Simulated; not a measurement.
A bare LiF wire along [100], square section, 18 atoms a period, stretched and compressed along its axis from its relaxed period of 3.790 Å, atoms relaxed at each length.

The numbers are results of PBE (plane waves to 420 eV, PAW), not measurements. Mesh 1×1×8. No spin polarisation. It repeats along c; a and b span vacuum. An idealised model, cut from the bulk lattice. Symmetry and one short period hold its shape; lower forms weren't sought. Buckling under compression is shut out by symmetry and the short period. Energies are free energies at a Fermi–Dirac width of 0.02 eV, from the unstrained cell.

```csv
strain (%),energy (meV a period),axial force (nN),PBE gap (eV)
-3.0,+77,-2.34,6.84
-1.5,+18,-1.06,6.82
0.0,0,0.00,6.78
+1.5,+16,+0.89,6.74
+3.0,+61,+1.61,6.71
+6.0,+218,+2.73,6.64
```

The slope of the force at zero strain is 65 nN.
